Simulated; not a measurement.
**SiF₄ (I-43m, No. 217, 5 atoms in the cell)**

Method: G0W0@HSE06 (plane waves, hard PAW, contour deformation, complete-basis limit).

Numerical settings: largest k mesh 6×6×6 (not extrapolated in the mesh).

Cell (measured lattice):

F4Si is taken in the cubic space group I-43m (No. 217), Pearson symbol cI10. Cell: a = b = c = 5.459 Å, α = β = γ = 90.00°. Si on 2a sees 4 F at 1.560 Å (tetrahedral). F on 8c has 1 Si at 1.560 Å. (Neighbours: up to the widest gap in distance over summed covalent radii, below 1.35, at either atom.)
(The calculation used a cell of 5 atoms; values per cell refer to that cell.)

- band gap = 14.48 eV (indirect)

Note: GW on a hybrid start was not checked against another program; cell and atoms aren't relaxed at this level; the gap holds a correction of +0.69 eV to the complete basis.
